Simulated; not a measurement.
**A computed series for Cs2AgBiBr6: response to strain**

The parent structure is Cs₂AgBiBr₆ (space group Fm-3m, No. 225; a = 11.479 Å). Axes: x, y, z lie along the cube axes.

Strains are applied to the cell and any free atomic positions relax.

Method: PBE, spin-orbit coupling left out.

Notes on the quantities. energy relative to the base: free energy F.

```csv
uniaxial strain ε_zz (%),energy relative to the base (meV/atom)
-3,3.9
-2.25,?
-1.5,0.9
-0.75,0.2
0,0.0
```

Q: Fit ΔE = Aε² + Bε³ (ε in %) to the rows shown and predict the withheld row.

A: Least squares on the printed values gives A = 0.362 and B = -0.024 meV/atom (largest residual 0.0 meV/atom); this predicts 2.1 meV/atom, and the run gives 2.1 meV/atom, in agreement.

No phonon test of stability was made.
